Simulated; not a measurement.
```xyz
4
Lattice="3.8090 0.0000 0.0000 -1.9045 3.3300 0.0000 0.0000 0.0000 6.3057" Properties=species:S:1:pos:R:3 pbc="T T T"
Zn     1.9045     1.1097     6.3020
Zn     0.0000     2.2203     3.1491
S      1.9045     1.1020     3.9461
S      0.0000     2.2280     0.7932
```

No spin polarisation.

The values are results of DFT with PBE, PAW potentials and a 420 eV plane-wave cutoff, spin-orbit coupling left out, earlier PAW set, not measurements. k-mesh 10×10×5 (Γ-centred); smearing 0.05 eV (Fermi–Dirac).

Q: What gap character does the calculation give?

A: Direct at Γ.

Q: What pressure (mean of the normal stresses, compression positive) does the calculation give?

A: 0.66 GPa.

Q: Predict the electron mass.

A: 0.16 mₑ along z, 0.18 mₑ across (at Γ).

The cells carry an imposed strain or load. Masses are band curvatures over ±0.01 Å⁻¹ around the edge. Stability against distortions was not tested. The cell was made from ZnS in the wurtzite structure (space group P6_3mc, No. 186) by this change: uniaxial strain ε_xx = −0.94 %.
